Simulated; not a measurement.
# Quick settings and what they miss: a (110) slab of Tl (cut from a parent of space group no. 194; 20 atoms in the cell)

Self-consistent single point.

```yaml
crystal:
  lattice:
    - [5.95499, 0.00000, 0.00000]
    - [0.00000, 11.03916, 0.00000]
    - [0.00000, 0.00000, 19.01730]
  atoms:
    - { symbol: Tl, position: [0.25000, 0.00000, 0.31550] }
    - { symbol: Tl, position: [0.25000, 0.50000, 0.31550] }
    - { symbol: Tl, position: [0.58333, 0.75000, 0.31550] }
    - { symbol: Tl, position: [0.91667, 0.25000, 0.31550] }
    - { symbol: Tl, position: [0.75000, 0.00000, 0.40775] }
    - { symbol: Tl, position: [0.75000, 0.50000, 0.40775] }
    - { symbol: Tl, position: [0.08333, 0.75000, 0.40775] }
    - { symbol: Tl, position: [0.41667, 0.25000, 0.40775] }
    - { symbol: Tl, position: [0.25000, 0.00000, 0.50000] }
    - { symbol: Tl, position: [0.25000, 0.50000, 0.50000] }
    - { symbol: Tl, position: [0.58333, 0.75000, 0.50000] }
    - { symbol: Tl, position: [0.91667, 0.25000, 0.50000] }
    - { symbol: Tl, position: [0.75000, 0.00000, 0.59225] }
    - { symbol: Tl, position: [0.75000, 0.50000, 0.59225] }
    - { symbol: Tl, position: [0.08333, 0.75000, 0.59225] }
    - { symbol: Tl, position: [0.41667, 0.25000, 0.59225] }
    - { symbol: Tl, position: [0.25000, 0.00000, 0.68450] }
    - { symbol: Tl, position: [0.25000, 0.50000, 0.68450] }
    - { symbol: Tl, position: [0.58333, 0.75000, 0.68450] }
    - { symbol: Tl, position: [0.91667, 0.25000, 0.68450] }
```

Method of the run: PBE, PAW files (plane waves).

Base settings: basis.ecutwfc = 420 eV; kpoints.mp_grid.grid = 3 2 1; hamiltonian.xc = pbe; hamiltonian.pseudopotentials = {kind: paw} (the program's default PAW files); scf.occupations.method = fermi_dirac; scf.occupations.width = 0.136 eV.

Tight run (finer mesh or higher cutoff; not a proven limit): basis.ecutwfc: 420 eV → 590 eV; kpoints.mp_grid.grid: 3 2 1 → 5 3 1; scf.convergence.dr2_threshold: default (1e-07 eV) → 1e-09 eV. It gave Fermi level (on the code's own zero) 3.02 eV; pressure averaged over the cell with its vacuum 0.37 GPa; largest force (vector length) 0.140 eV/Å.

Quick runs, as changes from the base:
- A: the base itself
- B: basis.ecutwfc: 420 eV → 250 eV; kpoints.mp_grid.grid: 3 2 1 → 3 3 1; scf.convergence.dr2_threshold: default (1e-07 eV) → 0.0001 eV

Energies are extrapolated to zero smearing width, which holds to low order in the width alone.

The count of work is k-points × plane waves × bands × iterations; it is no time. 

The starting cell comes from a database of computed structures (which also holds hypothetical and non-ambient phases and stackings), without a prior relaxation at this level. The slab is cut from that crystal, and its faces are unrelaxed. Its lattice was rescaled in the plane by a random factor within 2.5 % of one. Without a gap this mesh is coarse (it stands for a supercell whose shortest in-plane vector is 18 Å).

```
run  energy less tight (meV/atom)  largest miss in a force vector (eV/Å)  count of work / tight
---  ----------------------------  -------------------------------------  ---------------------
A                            43.2                                  0.068                   0.33
B                           308.0                                  0.049                   0.12
```

Among the runs at the tight run's level, the energy misses run from 43.2 to 308.0 meV/atom.

Left out of this page: 4 runs of the series outside the window shown, repeating another row's setting, or not comparable.

Keys are those of the program.
